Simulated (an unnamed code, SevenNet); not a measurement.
**How the lattice constant a of Al4C3 (R-3m, No. 166) moves with the method**

No measured value is used here.

Question: Put these levels in order of the lattice constant a that they give for Al4C3 (R-3m, No. 166), smallest first: LDA (unnamed code), SevenNet-0, r²SCAN+rVV10 (unnamed code).

Answer: LDA (3.312 Å), r²SCAN+rVV10 (3.334 Å), SevenNet-0 (3.351 Å)

Cutoffs differ between the levels. The unnamed code's density-functional and Hartree–Fock values are scalar-relativistic unless marked +SOC, with PAW data made under PBE.

Machine-learned potentials (SevenNet-0) are trained on DFT data: a solid inside that data is no test of them.
